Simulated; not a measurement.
A (4,0) ZnO nanotube has 16 atoms in a period of 5.523 Å, a mean diameter of 4.44 Å, and lies 119 meV/atom over the flat sheet relaxed at the same level.

These are PBE (plane waves to 420 eV, PAW) values and carry that method's errors. Mesh 1×1×6. No spin polarisation. One-dimensional cell, images about 11 Å apart. A hypothetical model, rolled from the flat sheet. Its length along the axis was relaxed, but it keeps the symmetry and the number of atoms per repeat of its start, so it need not be a minimum against all distortions.

Task: Which bending rigidity of the sheet does this imply in the thin-plate picture?

Result: A plate bent to radius R stores D/(2R²) an area. The area an atom is π × 4.44 × 5.523/16 = 4.81 Å², so the stored energy is 0.119/4.81 = 0.0247 eV/Å². With R = 2.220 Å, D = 2R² × 0.0247 = 0.24 eV. At this curvature the harmonic plate is a rough guide.
